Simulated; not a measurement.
Surface energy of the (321) surface of fcc Al in its 1x1 cell, outermost plane spacing 0.54 Å in the ideal cut, worked from total energies, which count from the potentials' own zero.

These are LDA, at the PBE geometry (plane waves to 420 eV, PAW) values and carry that method's errors.

Slab: 20 atoms, 10.3 Å thick at the start (thin: gaps and levels are the slab's own); k 8x6x1, smearing 0.1 eV, dipole-corrected; single point; on the structure that PBE left under its start's symmetry; no spin, no spin-orbit, no U.

```tsv
quantity	value
slab, Al20	-10252.9837 eV
bulk cell, Al, on the slab's in-plane mesh	-512.8696 eV
area of one face	30.565 Å²
```

What surface energy follows, as the mean over the slab's two faces?

the slab holds N = 20 bulk cells, so E(slab) − N·E(bulk) = 4.409 eV. Divided by 2A = 61.13 Å² this is 72.1 meV/Å², and with 1 eV/Å² = 16.02 J/m², γ = 1.16 J/m².
